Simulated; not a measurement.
**(ZnS)6/(CdS)6 wurtzite (0001) superlattice on CdS (ZnS held in this type, which need not be the stable form)**

A (0001) superlattice of 6 layers of ZnS and 6 of CdS (both in the wurtzite type), in-plane lattice that of CdS; the cell holds Zn6S12Cd6 (ZnS held in this type, which need not be the stable form). Offsets are the edge of CdS less that of ZnS.

Values marked by level come from PBE (plane waves to 420 eV, PAW); HSE06 (plane waves to 420 eV, PAW); HSE06 with spin-orbit coupling (plane waves to 420 eV, PAW). Geometries and values that name no level are of the first. Values not marked SOC have no spin–orbit coupling; PBE gaps are too small against experiment. Its k-point mesh 9×9×1, Fermi–Dirac width 0.01 eV. HSE06 ran on meshes of its own (6×6×1, 6×6×4, 6×6×3); its edges and gaps are taken over the mesh and over extra points off it, mostly where PBE has its edges.

- period: 38.49 Å
- in-plane lattice vector: 4.196 Å
- strain of bulk ZnS held on this lattice, in plane and along the normal: +9.14 %, then -4.74 %
- PBE gap of the superlattice over the mesh and listed points off it: 1.22 eV
- slope of the mean potential energy in ZnS: -1.1 MV/cm × e
- slope of the mean potential energy in CdS: +1.1 MV/cm × e
- HSE06 gap of the superlattice over the mesh and listed points off it: 2.28 eV
- HSE06+SOC gap of the superlattice over the mesh and listed points off it: 2.25 eV
- valence offset, CdS less ZnS (PBE): +0.06 eV
- conduction offset, CdS less ZnS (PBE): -0.23 eV
- valence offset, CdS less ZnS (HSE06 edges on the PBE line-up): +0.09 eV
- conduction offset, CdS less ZnS (HSE06 edges on the PBE line-up): -0.32 eV
- alignment (HSE06 edges on the PBE line-up): type I (straddling)

```
CELL_PARAMETERS angstrom
      4.19629     0.00000     0.00000
     -2.09815     3.63410     0.00000
      0.00000     0.00000    38.48540
ATOMIC_POSITIONS crystal
  Zn 0.33333 0.66667 0.99598
  S  0.33333 0.66667 0.05734
  Zn 0.66667 0.33333 0.07382
  S  0.66667 0.33333 0.13525
  Zn 0.33333 0.66667 0.15181
  S  0.33333 0.66667 0.21323
  Zn 0.66667 0.33333 0.22978
  S  0.66667 0.33333 0.29120
  Zn 0.33333 0.66667 0.30776
  S  0.33333 0.66667 0.36918
  Zn 0.66667 0.33333 0.38556
  S  0.66667 0.33333 0.44689
  Cd 0.33333 0.66667 0.46872
  S  0.33333 0.66667 0.53540
  Cd 0.66667 0.33333 0.55750
  S  0.66667 0.33333 0.62414
  Cd 0.33333 0.66667 0.64621
  S  0.33333 0.66667 0.71285
  Cd 0.66667 0.33333 0.73493
  S  0.66667 0.33333 0.80157
  Cd 0.33333 0.66667 0.82365
  S  0.33333 0.66667 0.89028
  Cd 0.66667 0.33333 0.91248
  S  0.66667 0.33333 0.97929
```
